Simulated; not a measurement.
CdTe: element substitutions

Take CdTe in the zinc blende structure (space group F-43m, No. 216; a = 6.490 Å) as the base.

Each row replaces one element on all its sites; cell and atoms are relaxed.

All numbers come from DFT with PBEsol, PAW potentials and a 420 eV plane-wave cutoff, no spin-orbit coupling, earlier PAW set.

```tsv
case	volume per atom	band gap
base	34.16 Å³	0.65 eV
Te → Se	28.12 Å³	0.48 eV
Te → Cr	29.70 Å³	zero
Te → Pt	27.08 Å³	zero
```

The magnetic state is the one reached from the starting moments; the real material's order can differ, and small cells can't hold many antiferromagnetic ones. With Pt and Te present, leaving out spin-orbit coupling can change the band edges. Whether these cells are dynamically stable was not tested. As relaxed here, CrCd and CdPt are hypothetical phases, not in the database extracts checked. Spin-polarised in the final run: CrCd; the other runs are not.
